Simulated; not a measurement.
## Stackings of ZnO-ML on MoS2

Shifts are of the upper layer in fractions of its own cell; each row is held in its registry by symmetry or ends near it. The vacuum step is the top level less the bottom one. Sheets (MoS2 trigonal-prismatic (1H); the planes next to the gap being S below and O/Zn above; ZnO-ML a predicted or substrate-bound sheet, here free; layers strained to one cell).

Methods: PBE+D3(BJ) (plane waves to 420 eV, PAW); PBE (plane waves to 420 eV, PAW); r2SCAN (plane waves to 500 eV, PAW). Geometries and values that name no level are of the first. Scalar-relativistic, without spin–orbit coupling; the runs are not spin-polarised; PBE gaps are too small against experiment. A dipole correction is on.

| registry and contact | space group | spacing (Å) | energy over the lowest (meV/Å²) | vacuum step (eV) | PBE gap (eV) |
|---|---|---|---|---|---|
| antiparallel, no shift; facing Zn atop S | P3m1 | 2.95 | 0.0 | +0.59 | 0.24 |
| parallel, no shift; facing O atop S | P3m1 | 3.28 | (withheld) | +0.12 | 0.66 |
| parallel, shifted by (1/3,2/3); facing Zn atop S | P3m1 | 2.94 | 0.0 | +0.51 | 0.29 |
| parallel, shifted by (2/3,1/3); facing atoms over hollows or bridges | P3m1 | 2.91 | 0.6 | +0.24 | 0.58 |

**Question.** Complete the blanks.

**Answer.** 
- parallel, no shift; facing O atop S, energy over the lowest (meV/Å²): 7.2
